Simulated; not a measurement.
**HfC: energy against strain**

HfC (rock salt, Fm-3m, 12.579 Å³/atom at rest, cube axes along x, y and z) under a strain ε along a cube axis (axis z), the other axes held. PBE in a plane-wave DFT program (PAW, default set), 420 eV, 21×21×21 Γ-centred mesh, Fermi-Dirac smearing 0.10 eV; ions are relaxed within the symmetry of each cell.

Here s stands for strain and y for E less E0.

```csv
strain (%),E less E0 (meV/atom)
-3.00,?
-1.50,4.65
-1.00,2.03
-0.50,0.50
0.00,0.00
0.50,0.48
1.00,1.89
1.50,4.17
```

Fit y of the 7 rows that show it with a parabola. Least squares gives y = 0.000 - 0.1243·s + 1.9600·s². Residuals (row less fit): 0.054, -0.054, -0.052, 0.000, 0.052, 0.054, -0.054; standard error 0.065 (degrees of freedom: 4). Twice the quadratic coefficient over the volume, 2 × 1.9600 meV × 10⁴ × 0.1602 / 12.579 Å³, is the elastic constant C11 = 499 ± 7 GPa.

Q: Estimate the missing y (s = -3.00); what did the run itself give?

A: y = 0.000 - 0.1243 × (-3.0) + 1.9600 × (-3.0)² = 18.013 meV/atom. The calculation gives 19.66 meV/atom, 1.647 meV/atom above the prediction (8.4 % of the range of y in the table). The row lies outside the fitted rows, so this is an extrapolation. From the scatter of the fitted rows alone, a prediction at this place has a standard error of 0.250 meV/atom, so the miss is 6.6 times that.

One order more, fitted to all 13 runs of the series, follows each within 0.02, so the miss is the next term of a smooth law. In a metal these values are sensitive to mesh and smearing; energies are taken to zero smearing, stresses follow the free energy. Rows are the converged runs of the series near zero and its far end; series whose fitted rows scatter by over a few per cent of the range, as at a crossing or softening among them, aren't shown in this form. Most that stay on the fit to the last digits aren't either.
